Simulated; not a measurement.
System: LaTaO4 (Cmc2₁, No. 36, 12 atoms in the cell; start mp-3998). Method: LDA (PAW).

Run with plane-wave cutoff 520 eV, 10×10×6 k mesh (along the axes of the cell as run), Fermi–Dirac smearing 0.01 eV, scalar-relativistic PAW data made under PBE.

Cell (relaxed with PBEsol):

```xyz
12
Lattice="1.9704 -7.3313 0.0000 1.9704 7.3313 0.0000 0.0000 0.0000 5.6027" Properties=species:S:1:pos:R:3 pbc="T T T"
La     1.9704    -4.7995     0.9372
La     1.9704     4.7995     3.7386
Ta     1.9704    -1.2535     1.2134
Ta     1.9704     1.2535     4.0147
O      1.9704    -6.0474     4.2045
O      1.9704     6.0474     1.4031
O      1.9704     0.4553     0.3367
O      1.9704    -0.4553     3.1380
O      1.9704    -2.9274     2.3787
O      1.9704     2.9274     5.1800
O      1.9704    -2.4145     5.3094
O      1.9704     2.4145     2.5081
```

Task: Estimate the band gap and smallest direct gap on the k points sampled that the calculation returns.

Result: 
- band gap: 3.33 eV
- smallest direct gap on the k points sampled: 3.40 eV

Note: cell and atoms aren't relaxed at this level (largest force component 0.15 eV/Å, pressure -4.7 GPa).

Spin–orbit coupling is not included.

The computed numbers hold no vibrational or temperature effects.

The result took roughly 3 core-minutes.

A start named mp-… is a Materials Project structure, which need not be a measured phase.
